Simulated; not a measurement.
The reference is Ni in the fcc (Cu type) structure (space group Fm-3m, No. 225; a = 3.479 Å; ferromagnetic; relaxed with 0.1 eV smearing). Axes: x, y, z lie along the cube axes.

Computed with an electronic-structure code, r2SCAN, PAW, cutoff 500 eV, no SOC.

Base values:

| Quantity | Result |
|---|---|
| Shortest interatomic distance | 2.460 Å |

One thing is altered: uniaxial strain ε_zz = −2.10 %, all other strain components held at zero, atoms relaxed at fixed cell.

Problem. What happens to the stress?

Solution. The stress (xx, yy, zz, yz, xz, xy; compression positive) comes out as (4.0, 4.0, 6.8, 0.0, 0.0, 0.0) GPa.

Problem. What happens to the energy relative to the base?

Solution. The energy goes up by 4.6 meV/atom.

Problem. Estimate the effect on the shortest interatomic distance.

Solution. The shortest interatomic distance decreases by 0.026 Å, from 2.460 Å to 2.434 Å.

Both the base and the strained cell are ferromagnetic, as real nickel is. No phonon test of stability was made.
